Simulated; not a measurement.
ZnS under load (space group I-4m2), PBEsol with spin-orbit coupling, rigid bands. Condition of this run: uniaxial stress zz = 1 GPa (compression positive) (the target of the relaxation). Band gap 2.04 eV, N_c = 1.88e18 cm⁻³ and N_v = 1.83e19 cm⁻³ at 300 K, conductivity masses along x (a = (0.00, 2.70, 2.63) Å; b = (2.70, 0.00, 2.63) Å; c = (2.70, 2.70, 0.00) Å) of 0.180 mₑ (electrons) and 0.775 mₑ (holes). Take k_BT = 0.02585 eV.

**Question.** What thermal injection velocity √(2k_BT/πm) limits a ballistic channel along the direction named?

**Answer.** 1.27e7 cm/s for electrons and 6.11e6 cm/s for holes, a ratio of √(m_h/m_e) = 2.07, for dilute carriers.

**Question.** What built-in voltage has an abrupt junction with N_A = 1e17 and N_D = 1e17 cm⁻³, all dopants ionised?

**Answer.** V_bi = E_g/e − (k_BT/e) ln(N_c N_v/(N_A N_D)) = 2.04 − 0.02585 × 8.14 = 1.83 V, for the computed gap.

**Question.** Find the intrinsic carrier density and the intrinsic Fermi level.

**Answer.** n_i = √(N_c N_v) exp(−E_g/2k_BT) = 5.87e18 × exp(−39.46) = 4.3e1 cm⁻³. The level lies (k_BT/2) ln(N_v/N_c) = 29 meV from mid-gap (positive towards the conduction band). Each 0.1 eV added to the gap lowers n_i by a factor of 6.9.

Rigid bands with the computed gap; masses take one relaxation time for all states.
